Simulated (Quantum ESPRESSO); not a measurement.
Output of a Quantum ESPRESSO run (abridged):

```
     file Ni.pbe-n-kjpaw_psl.1.0.0.UPF: wavefunction(s)  4S 3D renormalized
     file Cl.pbe-nl-kjpaw_psl.1.0.0.UPF: wavefunction(s)  3S renormalized
     G-vector sticks info
     --------------------
     sticks:   dense  smooth     PW     G-vecs:    dense   smooth      PW
     Sum         955     649    199                41951    22925    3707

     bravais-lattice index     =            4
     lattice parameter (alat)  =       6.8388  a.u.
     unit-cell volume          =     477.6551 (a.u.)^3
     number of atoms/cell      =            4
     number of atomic types    =            2
     number of electrons       =        34.00
     number of Kohn-Sham states=           21
     kinetic-energy cutoff     =      50.0000  Ry
     charge density cutoff     =     300.0000  Ry
     scf convergence threshold =      1.0E-09
     mixing beta               =       0.3000
     number of iterations used =            8  plain     mixing
     Exchange-correlation= PBESOL
                           (   1   4  10   8   0   0   0)

     crystal axes: (cart. coord. in units of alat)
               a(1) = (   1.000000   0.000000   0.000000 )
               a(2) = (  -0.500000   0.866025   0.000000 )
               a(3) = (   0.000000   0.000000   1.724448 )

     reciprocal axes: (cart. coord. in units 2 pi/alat)
               b(1) = (  1.000000  0.577350 -0.000000 )
               b(2) = (  0.000000  1.154701  0.000000 )
               b(3) = (  0.000000 -0.000000  0.579896 )

     ./Ni.pbe-n-kjpaw_psl.1.0.0.UPF
     Pseudo is Projector augmented-wave + core cor, Zval = 10.0
     Shape of augmentation charge: PSQ
     Using radial grid of 1195 points,  6 beta functions with:
     Q(r) pseudized with 0 coefficients

     ./Cl.pbe-nl-kjpaw_psl.1.0.0.UPF
     Pseudo is Projector augmented-wave + core cor, Zval =  7.0
     Shape of augmentation charge: PSQ
     Using radial grid of 1157 points,  4 beta functions with:
     Q(r) pseudized with 0 coefficients

     atomic species   valence    mass     pseudopotential
     Ni               10.00    58.69340     Ni( 1.00)
     Cl                7.00    35.45000     Cl( 1.00)

     Starting magnetic structure
     atomic species   magnetization
     Ni              0.200
     Cl              0.000

     12 Sym. Ops. (no inversion) found ( 6 have fractional translation)

   Cartesian axes

     site n.     atom                  positions (alat units)
         1        Ni     tau(   1) = (  -0.0000000   0.5773503   0.6313549  )
         2        Ni     tau(   2) = (   0.5000000   0.2886751   1.4935790  )
         3        Cl     tau(   3) = (  -0.0000000   0.5773503   0.0153303  )
         4        Cl     tau(   4) = (   0.5000000   0.2886751   0.8775544  )

     number of k points=    24  Marzari-Vanderbilt smearing, width (Ry)=  0.0100
                       cart. coord. in units 2pi/alat
        k(    1) = (   0.0000000   0.0000000   0.0000000), wk =   0.0051020
        k(    2) = (   0.0000000   0.0000000   0.1449739), wk =   0.0102041
        k(    3) = (   0.0000000   0.0000000  -0.2899478), wk =   0.0051020
   [... 21 lines left out ...]

     Dense  grid:    41951 G-vectors     FFT dimensions: (  40,  40,  72)

     Smooth grid:    22925 G-vectors     FFT dimensions: (  32,  32,  54)

     Initial potential from superposition of free atoms

     starting charge      33.9995, renormalised to      34.0000

     Self-consistent Calculation

     iteration #  1     ecut=    50.00 Ry     beta= 0.30
     Davidson diagonalization with overlap
     ethr =  1.00E-02,  avg # of iterations =  3.6

     total energy              =    -521.88812683 Ry
     estimated scf accuracy    <       1.01563558 Ry

     total magnetization       =     1.97 Bohr mag/cell
     absolute magnetization    =     1.97 Bohr mag/cell

     iteration #  2     ecut=    50.00 Ry     beta= 0.30
     Davidson diagonalization with overlap
     ethr =  2.99E-03,  avg # of iterations =  2.6

     total energy              =    -522.18021878 Ry
     estimated scf accuracy    <       0.24499850 Ry

     total magnetization       =     2.06 Bohr mag/cell
     absolute magnetization    =     2.13 Bohr mag/cell

     iteration #  3     ecut=    50.00 Ry     beta= 0.30
     Davidson diagonalization with overlap
     ethr =  7.21E-04,  avg # of iterations =  2.0

     total energy              =    -522.21598876 Ry
     estimated scf accuracy    <       0.02443810 Ry

     total magnetization       =     2.00 Bohr mag/cell
     absolute magnetization    =     2.04 Bohr mag/cell

   [... 10 blocks of this kind left out ...]

     iteration # 14     ecut=    50.00 Ry     beta= 0.30
     Davidson diagonalization with overlap
     ethr =  9.09E-11,  avg # of iterations =  3.0

     total energy              =    -522.22548412 Ry
     estimated scf accuracy    <       0.00000001 Ry

     total magnetization       =     1.98 Bohr mag/cell
     absolute magnetization    =     2.05 Bohr mag/cell

     iteration # 15     ecut=    50.00 Ry     beta= 0.30
     Davidson diagonalization with overlap
     ethr =  3.62E-11,  avg # of iterations =  2.9

     Magnetic moment per site  (integrated on atomic sphere of radius R)
     atom   1 (R=0.254)  charge=  8.1468  magn=  0.8726
     atom   2 (R=0.254)  charge=  8.1468  magn=  0.8726
     atom   3 (R=0.254)  charge=  4.7544  magn=  0.0939
     atom   4 (R=0.254)  charge=  4.7544  magn=  0.0939

     End of self-consistent calculation

 ------ SPIN UP ------------

          k = 0.0000 0.0000 0.0000 (  2901 PWs)   bands (ev):

   -10.3200  -9.7978  -0.0838   1.6561   2.0270   2.0270   2.1452   2.1452
     5.8688   5.8688   5.8873   6.0594   6.0594   6.9471   6.9471   7.7190
     7.7190   7.7393   8.2713  10.9003  14.4231

          k = 0.0000 0.0000 0.1450 (  2871 PWs)   bands (ev):

   -10.2489  -9.8802   0.1368   1.3515   2.0408   2.0408   2.1241   2.1241
     5.9119   5.9119   6.0557   6.0557   6.0996   7.0304   7.0304   7.2570
     7.5836   7.5836   9.0244  10.7375  13.6217

   [... 22 blocks of this kind left out ...]

 ------ SPIN DOWN ----------

          k = 0.0000 0.0000 0.0000 (  2901 PWs)   bands (ev):

   -10.2000  -9.6703   0.0025   1.8829   2.3089   2.3089   2.3713   2.3713
     6.4811   6.4811   6.6891   6.8073   6.8073   7.7693   7.7693   8.1983
     8.6504   8.6504   8.6775  11.0506  14.5113

          k = 0.0000 0.0000 0.1450 (  2871 PWs)   bands (ev):

   -10.1280  -9.7541   0.2367   1.5456   2.3153   2.3153   2.3593   2.3593
     6.5386   6.5386   6.7754   6.7754   6.9075   7.8724   7.8724   7.9583
     8.4991   8.4991   9.2027  10.8574  14.1136

   [... 22 blocks of this kind left out ...]

     the Fermi energy is     7.7502 ev

!    total energy              =    -522.22548412 Ry
     estimated scf accuracy    <          1.6E-10 Ry
     smearing contrib. (-TS)   =      -0.00014308 Ry
     internal energy E=F+TS    =    -522.22534104 Ry

     The total energy is F=E-TS. E is the sum of the following terms:
     one-electron contribution =     -73.10229901 Ry
     hartree contribution      =      70.83976347 Ry
     xc contribution           =     -96.40915371 Ry
     ewald contribution        =    -161.56069785 Ry
     one-center paw contrib.   =    -261.99295394 Ry

     total magnetization       =     1.98 Bohr mag/cell
     absolute magnetization    =     2.05 Bohr mag/cell

     convergence has been achieved in  15 iterations

     Forces acting on atoms (cartesian axes, Ry/au):

     atom    1 type  1   force =    -0.00000000   -0.00000000    0.00026450
     atom    2 type  1   force =    -0.00000000   -0.00000000    0.00026450
     atom    3 type  2   force =     0.00000000    0.00000000   -0.00026450
     atom    4 type  2   force =     0.00000000    0.00000000   -0.00026450

     Total force =     0.000529     Total SCF correction =     0.000004

          total   stress  (Ry/bohr**3)                   (kbar)     P=      -38.09
  -0.00027080   0.00000000   0.00000000          -39.84        0.00        0.00
   0.00000000  -0.00027080   0.00000000            0.00      -39.84        0.00
   0.00000000   0.00000000  -0.00023519            0.00        0.00      -34.60

   JOB DONE.
```

Task: Reconstruct the input of this run.

Result: Other spellings and defaults could give the same log, and not every line can be read from it. The input that was run (DFT, PBEsol, plane waves, PSlibrary PAW (PBE) pseudopotentials):

```fortran
&CONTROL
  calculation = 'scf',
  outdir = './tmp/',
  pseudo_dir = './',
  tprnfor = .true.,
  tstress = .true.,
/
&SYSTEM
  ibrav = 4,
  A = 3.618920200,
  C = 6.240640000,
  nat = 4,
  ntyp = 2,
  ecutwfc = 50,
  ecutrho = 300,
  occupations = 'smearing',
  smearing = 'cold',
  degauss = 0.0099958,
  nspin = 2,
  starting_magnetization(1) = 0.200,
  input_dft = 'pbesol',
/
&ELECTRONS
  conv_thr = 1.0d-9,
  mixing_beta = 0.3,
/
ATOMIC_SPECIES
Ni    58.6934  Ni.pbe-n-kjpaw_psl.1.0.0.UPF
Cl    35.4500  Cl.pbe-nl-kjpaw_psl.1.0.0.UPF
ATOMIC_POSITIONS {crystal}
Ni    0.333333333    0.666666667    0.366120000
Ni    0.666666667    0.333333333    0.866120000
Cl    0.333333333    0.666666667    0.008890000
Cl    0.666666667    0.333333333    0.508890000
K_POINTS {automatic}
7 7 4  0 0 0
```

The starting cell comes from a database of computed structures (which also holds hypothetical and non-ambient phases and stackings), without a prior relaxation at this level. The magnetic order is the one reached from the typed start; others were not searched systematically. With a pressure of about -4 GPa the cell is away from its equilibrium volume at this level.
